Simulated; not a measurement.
Reference: CdS (F-43m), r2SCAN with spin-orbit coupling, rigid bands (plane waves, PAW); axes and stresses refer to this cell.

```xyz
2
Lattice="0.0000 2.9389 2.9389 2.9389 0.0000 2.9389 2.9389 2.9389 0.0000" Properties=species:S:1:pos:R:3 pbc="T T T"
Cd     0.0000     0.0000     0.0000
S      1.4695     1.4695     1.4695
```

The electron conductivity mass is 0.165 mₑ and the hole conductivity mass is 0.98 mₑ. The Seebeck coefficient, n-type 1e19 cm⁻³ comes out as -98 μV/K.

| Change | electron conductivity mass | hole conductivity mass | Seebeck coefficient, n-type 1e19 cm⁻³ |
|---|---|---|---|
| biaxial stress xx = yy = -1 GPa (compression positive) | 0.163 mₑ | 0.69 mₑ | -97 μV/K |
| biaxial stress xx = yy = -2 GPa (compression positive) | ___ | 0.56 mₑ | -95 μV/K |
| biaxial stress xx = yy = 1 GPa (compression positive) | 0.166 mₑ | 0.77 mₑ | ___ |
| biaxial stress xx = yy = 2 GPa (compression positive) | 0.166 mₑ | 0.70 mₑ | -98 μV/K |
| hydrostatic pressure 5 GPa | ___ | 0.88 mₑ | ___ |
| uniaxial stress along [110] of -1 GPa (compression positive) | 0.164 mₑ | 0.86 mₑ | -97 μV/K |

**Question.** Complete the blanks.

**Answer.** 
- biaxial stress xx = yy = -2 GPa (compression positive), electron conductivity mass: 0.160 mₑ
- biaxial stress xx = yy = 1 GPa (compression positive), Seebeck coefficient, n-type 1e19 cm⁻³: -98 μV/K
- hydrostatic pressure 5 GPa, electron conductivity mass: 0.173 mₑ
- hydrostatic pressure 5 GPa, Seebeck coefficient, n-type 1e19 cm⁻³: -101 μV/K

Masses are for dilute carriers at 300 K, harmonic means over directions unless an axis is named. Seebeck coefficients are for the stated density at 300 K, with one relaxation time for all states and whether or not that doping can be reached. Stresses and pressures are the targets of the relaxation.  The structure type is held under load, also where the real crystal would transform.

CdS (F-43m) is not the form stable at room temperature and pressure; it is a metastable, high-pressure, high- or low-temperature or hypothetical form.
